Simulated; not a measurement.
```yaml
crystal:
  lattice:
    - [4.39486, 0.00000, 0.00000]
    - [-2.19743, 3.80606, 0.00000]
    - [0.00000, 0.00000, 21.52752]
  atoms:
    - { symbol: Ga, position: [0.00000, 0.00000, 0.99765] }
    - { symbol: Sb, position: [0.00000, 0.00000, 0.12317] }
    - { symbol: Ga, position: [0.33333, 0.66667, 0.16440] }
    - { symbol: Sb, position: [0.33333, 0.66667, 0.28945] }
    - { symbol: Ga, position: [0.66667, 0.33333, 0.33103] }
    - { symbol: Sb, position: [0.66667, 0.33333, 0.45605] }
    - { symbol: Ga, position: [0.00000, 0.00000, 0.49766] }
    - { symbol: Sb, position: [0.00000, 0.00000, 0.62205] }
    - { symbol: In, position: [0.33333, 0.66667, 0.67527] }
    - { symbol: As, position: [0.33333, 0.66667, 0.79871] }
    - { symbol: In, position: [0.66667, 0.33333, 0.84001] }
    - { symbol: As, position: [0.66667, 0.33333, 0.96482] }
```

Calculation: PBE (plane waves to 420 eV, PAW). Spin–orbit coupling is left out; with elements this heavy it can move edges by tenths of an eV. Its k-point mesh 9×9×2, Fermi–Dirac width 0.01 eV.

Task: This cell holds two materials in layers. Name them, and give its gap.

Result: A (111) superlattice of 4 double layers of GaSb and 2 of InAs (both in the zinc blende type), in-plane lattice that of GaSb; the cell holds Ga4Sb4In2As2.
| Property | Value |
|---|---|
| strain of bulk InAs held on this lattice, in plane and along the normal | +0.46 %, then -0.29 % |
| PBE gap of the superlattice over the mesh and listed points off it | under 0.05 eV |
